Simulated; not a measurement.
# BAs, response to strain

The parent structure is BAs in the zinc blende structure (space group F-43m, No. 216).

```
BAs
1.0
    0.00000     2.40463     2.40463
    2.40463     0.00000     2.40463
    2.40463     2.40463     0.00000
B As
1 1
Direct
  0.00000   0.00000   0.00000
  0.25000   0.25000   0.25000
```

Cartesian axes are those of the cell as printed.

Strains are applied to the cell and any free atomic positions relax.

Method: PBE, spin-orbit coupling left out.

Notes on the quantities. energy relative to the base: free energy F.

| uniaxial strain ε_zz (%) | energy relative to the base (meV/atom) |
|---|---|
| -3 | 10.7 |
| -2.5 | 7.4 |
| -2 | 4.7 |
| -1.5 | 2.6 |
| -1 | 1.2 |
| -0.5 | ? |
| 0 | 0.0 |

Problem. Fit ΔE = Aε² + Bε³ (ε in %) to the rows shown and predict the withheld row.

Solution. Least squares on the printed values gives A = 1.15 and B = -0.014 meV/atom (largest residual 0.0 meV/atom); this predicts 0.3 meV/atom, and the run gives 0.3 meV/atom, in agreement.

No phonon test of stability was made.
